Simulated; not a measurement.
Amorphous B32N32Ru, 65 atoms at 2.22 g/cm³, one PBE-relaxed geometry, zone centre. Methods: PBE, scalar-relativistic without spin-orbit coupling; r2SCAN, scalar-relativistic without spin-orbit coupling; HSE06, scalar-relativistic without spin-orbit coupling. Plane waves to 420 eV (r2SCAN 500 eV); exact exchange is cut at the cell's faces. In the spin-polarised cell the level spacing at the Fermi energy can part levels of unlike spin. At PBE the levels at the empty edge of the gap are localised (band-tail or defect states), and the nearest spread-out levels lie 1.9 eV apart at the zone centre. The spacing changes with the k-mesh, so it is a value of this cell and mesh.

A CHGNet melt-quench gave the starting glass, which DFT then relaxed. N atoms were pushed apart under 1.9 Å during the dynamics, to hinder bonds among them. The hot cell started wider than the set density and was brought back towards it in steps. It is the lowest in DFT energy of 2 quenches. It is a model cell: composition and starting density were chosen by hand, and all elements were melted together. No dispersion term was used. Its density started from a set value of 2.22 and ended at 2.22 g/cm³. The quench (nominally 870 K/ps over its main leg) was far faster than any real one, so the model tends to hold more defects than a real film. Values belong to this one cell and scatter from quench to quench. The volume was held where the preparation left it, at a PBE pressure of 0.1 GPa. Stress components on the final sampling reach 3.1 GPa.

The relaxation ran on one k-point at (1/4, 1/4, 1/4). At PBE the level spacing at the Fermi energy is 0.24 eV on a 2×2×2 Γ-centred mesh, and the spacing at the zone centre alone 0.38 eV.

### Question
What zone-centre spacing does r2SCAN give, roughly?

### Answer
0.84 eV (+0.47 eV against PBE).

### Question
What zone-centre spacing does HSE06 give, roughly?

### Answer
1.56 eV (+1.18 eV against PBE).

The highest filled and the lowest empty state spread over these numbers of atoms (participation numbers): PBE: 6.6 and 4.6; r2SCAN: 6.9 and 4.7; HSE06: 7.9 and 6.4.
